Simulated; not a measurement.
Electronic density of states of amorphous Ta16O40H2, density 7.31 g/cm³, on a 2×2×2 Γ-centred mesh with a Gaussian width of 0.1 eV; energies count from the Fermi level, whose place inside the gap is arbitrary. Cell and mesh are small, so fine structure isn't converged. Computed with PBE, scalar-relativistic without spin-orbit coupling (plane waves to 420 eV, PAW). Sampling: a 2×2×2 Γ-centred mesh; Fermi-Dirac width 0.02 eV; no spin polarisation. The usual formal charges leave 2 electrons over, so the level spacing at the Fermi energy parts defect or band states and needn't be the band gap. The spacing is a value of this cell and mesh.

Preparation: random packing, a CHGNet melt and quench, and a DFT relaxation. O atoms were pushed apart under 1.9 Å during the dynamics, to hinder bonds among them. The hot cell started wider than the set density and was brought back towards it in steps. It is the lowest in DFT energy of 2 quenches. It is a model cell: composition and starting density were chosen by hand, and all elements were melted together. No dispersion term was used. Its density started from a set value of 7.31 and ended at 7.31 g/cm³. Cooling (nominally 400 K/ps over its main leg) ran many orders faster than in experiment, which tends to leave more defects and strain. Values belong to this one cell and scatter from quench to quench. The volume was held where the preparation left it, at a PBE pressure of 0.6 GPa. Stress components on the final sampling reach 1.9 GPa. On a 2×2×2 Γ-centred mesh force components of up to 0.20 eV/Å stay, since the relaxation ran on the zone centre alone.

```csv
E - EF (eV),states/(eV atom)
-12.00,0.00
-11.90,0.00
-11.80,0.00
-11.70,0.00
-11.60,0.00
-11.50,0.00
-11.40,0.00
-11.30,0.00
-11.20,0.00
-11.10,0.00
-11.00,0.00
-10.90,0.00
-10.80,0.00
-10.70,0.00
-10.60,0.00
-10.50,0.00
-10.40,0.00
-10.30,0.00
-10.20,0.00
-10.10,0.00
-10.00,0.01
-9.90,0.11
-9.80,0.17
-9.70,0.05
-9.60,0.00
-9.50,0.00
-9.40,0.00
-9.30,0.02
-9.20,0.12
-9.10,0.16
-9.00,0.05
-8.90,0.00
-8.80,0.00
-8.70,0.00
-8.60,0.08
-8.50,0.33
-8.40,0.56
-8.30,0.62
-8.20,0.59
-8.10,0.64
-8.00,0.79
-7.90,0.86
-7.80,0.86
-7.70,0.76
-7.60,0.73
-7.50,0.73
-7.40,0.70
-7.30,0.80
-7.20,0.78
-7.10,0.73
-7.00,0.70
-6.90,0.70
-6.80,0.74
-6.70,0.70
-6.60,0.67
-6.50,0.65
-6.40,0.69
-6.30,0.74
-6.20,0.70
-6.10,0.70
-6.00,0.71
-5.90,0.76
-5.80,0.84
-5.70,0.87
-5.60,0.79
-5.50,0.72
-5.40,0.75
-5.30,0.79
-5.20,0.77
-5.10,0.78
-5.00,0.84
-4.90,0.84
-4.80,0.78
-4.70,0.80
-4.60,0.86
-4.50,0.92
-4.40,0.90
-4.30,0.84
-4.20,0.87
-4.10,0.97
-4.00,1.00
-3.90,0.96
-3.80,0.91
-3.70,0.94
-3.60,0.90
-3.50,0.72
-3.40,0.54
-3.30,0.42
-3.20,0.24
-3.10,0.09
-3.00,0.01
-2.90,0.00
-2.80,0.00
-2.70,0.00
-2.60,0.00
-2.50,0.00
-2.40,0.00
-2.30,0.00
-2.20,0.00
-2.10,0.00
-2.00,0.00
-1.90,0.00
-1.80,0.00
-1.70,0.00
-1.60,0.00
-1.50,0.00
-1.40,0.00
-1.30,0.00
-1.20,0.00
-1.10,0.00
-1.00,0.00
-0.90,0.00
-0.80,0.00
-0.70,0.00
-0.60,0.00
-0.50,0.00
-0.40,0.01
-0.30,0.09
-0.20,0.16
-0.10,0.07
0.00,0.01
0.10,0.07
0.20,0.24
0.30,0.35
0.40,0.40
0.50,0.44
0.60,0.45
0.70,0.50
0.80,0.49
0.90,0.43
1.00,0.47
1.10,0.54
1.20,0.60
1.30,0.64
1.40,0.64
1.50,0.55
1.60,0.55
1.70,0.52
1.80,0.48
1.90,0.53
2.00,0.56
2.10,0.59
2.20,0.58
2.30,0.58
2.40,0.55
```

The level spacing at the Fermi energy on this mesh is 0.31 eV; the broadening fills part of it in the curve.
